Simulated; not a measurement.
A bare Ta wire along [110], 9 atoms a period, relaxed period 4.628 Å, atoms relaxed at each strain.

```json
[
 {"strain": "-0.015", "energy (meV a period)": "+23.2", "axial force (nN)": "-1.08"},
 {"strain": "+0.015", "energy (meV a period)": "+22.4", "axial force (nN)": "+1.05"}
]
```

Level of theory: PBE (plane waves to 420 eV, PAW). Mesh 1×1×14. No spin polarisation, so a magnetic state wasn't tested. One-dimensional cell, images about 11 Å apart. An idealised model, cut from the bulk lattice. It keeps the symmetry and period of its start, so it need not be a minimum against all distortions. Values not marked SOC lack spin–orbit coupling. Buckling under compression is shut out by symmetry and the short period. Energies are free energies at a Fermi–Dirac width of 0.05 eV, from the unstrained cell.

Largest distance between nuclei across the axis 5.3 Å.

Problem. Work out the axial stiffness dF/dε in two ways, and what it means for a modulus.

Solution. From the forces: (+1.05 − (-1.08))/0.030 = 71.0 nN. From the energies: (E₊ + E₋)/(ε² c) = 0.0456 eV/(0.015² × 4.628 Å) = 43.79 eV/Å = 70.2 nN. The two agree to within 2 %. A modulus needs an area, which is a convention at this size: a disc as wide as the nuclei (5.3 Å) gives 322 GPa, one 2.5 Å wider 149 GPa.
